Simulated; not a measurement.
Crystal: CdS (Fm-3m, rock salt, not sure to be the ambient phase, 2 atoms a cell, 20.9 Å³ an atom, -2 GPa at this level); both levels run on this one cell.

Complex bands along the normal of (111) by the program (plane waves, PAW, no spin-orbit coupling). r2SCAN gives a gap of 0.75 eV and a slowest mid-gap decay of 0.138 1/Å.

Q: What does PBE give on the same cell, and what does that do to the current through 2 nm?

A: Gap 0.26 eV, κ = 0.082 1/Å. The mid-gap transmission through 2 nm changes by exp(2 × 20 × (0.138 − 0.082)) = a factor of 9.4 against r2SCAN.

The program is a quantum-chemistry and plane-wave code.
